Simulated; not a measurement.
Consider P vacancy in zinc-blende AlP, charge state +1. Computed with PBE, PAW (plane waves to 420 eV).

Cell of 64 host sites held at the relaxed PBE lattice; a 2×2×2 k-point mesh shifted by half a step; Fermi-Dirac width 0.01 eV, spin-restricted; finite-size errors left in. No zero-point or tunnelling terms. The charge state is imposed; whether it is stable for some Fermi level was not computed. Forms of the defect that were not tried may lie lower.

Barriers: single points on a 3×3×3 k-point mesh shifted by half a step at the bands' geometries.

The step: one P atom jumps into the vacancy from a nearby P site. Atoms about the jump, Cartesian Å from the middle of the jump, before and after:

```
atom     x0     y0     z0     x1     y1     z1
----  -----  -----  -----  -----  -----  -----
P1     0.00   1.35   1.35   0.00  -1.35  -1.35
Al2    1.35  -0.03  -0.04   1.35   0.04   0.03
Al3   -1.37   0.00   2.76  -1.37  -0.01   2.76
Al4   -1.37   2.76   0.00  -1.36   2.74   0.01
Al5   -1.37  -2.76   0.01  -1.37  -2.76   0.00
Al6   -1.36  -0.01  -2.74  -1.37   0.00  -2.76
P7    -2.73  -1.37   1.36  -2.73  -1.36   1.37
P8    -2.72   1.35  -1.37  -2.72   1.37  -1.35
```

Question: Predict the transition state. The two ends are equivalent by symmetry, so a saddle off the middle has a twin of equal energy; give the one nearer the start.

Answer: 
```csv
atom,x,y,z
P1,-0.46,0.38,0.37
Al2,1.78,0.63,0.62
Al3,-1.42,-0.11,2.58
Al4,-1.42,2.58,-0.12
Al5,-1.49,-2.58,0.05
Al6,-1.49,0.06,-2.59
P7,-3.00,-1.43,1.43
P8,-3.00,1.43,-1.44
```
It lies 2.49 eV above the start and 2.49 eV above the end. The saddle point's order was not checked, and it lies on a symmetry element of the cell, where a band can be held.
